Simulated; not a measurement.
Nb on the Zr site + O interstitial (monoclinic ZrO2 host)

Calculation: PBE, PAW (plane waves to 420 eV). A 2×2×2 supercell of 96 sites was used; the energies come from a 2×2×2 shifted sampling of its zone. Sites at the start: the Zr site; void 2.47 Å away. Charged cells carry a point-charge image correction with potential alignment at far atoms. Dielectric constants: PBE linear response of the host. Finite-size and sampling errors can reach tenths of an eV here.  Spin–orbit coupling is left out. Each state is the lowest found from its start.

Formation energies E_f are given with the Fermi level at the valence-band maximum. Chemical conditions: O-rich (Δμ(O) = 0.00 eV, Δμ(Zr) = -10.26 eV, Δμ(Nb) = -9.27 eV, bounded by Nb2O5 (C2/c); only phases computed here count, gases as isolated molecules at 0 K). Reference phases: Nb: bcc Nb, O: O2 molecule in a box, Zr: hcp Zr.

| charge | moment (μB) | point group | largest move off a lattice site (Å) | image correction with alignment (eV) | E_f, O-rich (eV) |
|---|---|---|---|---|---|
| +1 | not spin-polarised | C1 | 0.53 | 0.15 | 0.95 |
| 0 | 1.0 | C1 | 0.59 | 0.00 | 2.32 |
| −1 | not spin-polarised | C1 | 0.84 | -0.02 | 3.15 |

Point groups are those of the whole cell at tolerances of 0.03 and 0.1 Å ("near" where only the looser one holds); none is given for unsettled states.

Transition levels above the valence-band maximum: ε(+1/0) = 1.38 eV; ε(0/−1) = 0.82 eV. On the lower envelope of the bound states, inside the gap: (+1/−1) at 1.10 eV; the others aren't thermodynamic.

Flagged in the runs: a host whose relaxation on this sampling wasn't shown to rest, a strain field that reaches the edge of the cell.
